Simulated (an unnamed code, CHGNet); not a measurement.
For LiNbO3 (R-3c, No. 167; start mp-552588; high-temperature phase), the machine-learned potential CHGNet 0.3.0 (trained on PBE and PBE+U data) gives:

- lattice constant a: 5.260 Å
- c axis length: 13.981 Å

Problem. What does PBEsol (plane waves, PAW; the unnamed code) give for the same quantities?

Solution. 
- lattice constant a: 5.182 Å (shrinks by 1.5 %)
- lattice parameter c: 13.648 Å (drops by 2.4 %)

Changes are worked out from the printed values.

Unless a cell is named, each level is at its own relaxed cell (CHGNet 0.3.0 11.16, PBEsol 10.58 Å³/atom).

Caveats: the relaxation could not lower the start's symmetry, so the cell can be a saddle point above a distorted one (CHGNet 0.3.0, PBEsol). The unnamed code's density-functional and Hartree–Fock values are scalar-relativistic unless marked +SOC, with PAW data made under PBE.

A start named mp-… is a Materials Project structure, which can be a computed phase never made.
